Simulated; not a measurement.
The starting structures come from a database of crystals and need not be the phases stable at ambient conditions.

By PBEsol, the system below comes out a metal.

Without scattering a metal conducts by its projected Fermi surface.

Consider the following.

```xyz
6
Lattice="4.1158 0.0000 0.0000 0.0000 8.6561 0.0000 0.0000 4.3280 2.4988" Properties=species:S:1:pos:R:3 pbc="T T T"
Fe     0.0000     6.4921     1.2494
Fe     0.0000     8.6561     2.4988
Fe     0.0000     2.1640     1.2494
Ge     0.0000     0.0000     0.0000
Ge     2.0579    10.0988     2.4988
Ge     2.0579     7.2134     2.4988
```

Space group of this cell: P6/mmm. The cell is taken as given; by PBEsol its mean pressure is -10.2 GPa.

Signs of the converged moments (0: under 0.4 μB), in the order of the atoms: + + + 0 0 0.

The current flows along the normal of the first two printed cell vectors, the (110) plane of the conventional cell. No spin-orbit coupling; the value is a mean over 0.1 eV about the Fermi level. The run is spin-polarised; the ferromagnetic order is imposed and was not compared with others.

Task: Estimate the ballistic conductance per area that PBEsol returns for this system.

Result: 0.51 × 10¹⁵ S/m² for both spins, 0.18 from spin up and 0.33 from spin down (polarisation -29 %).
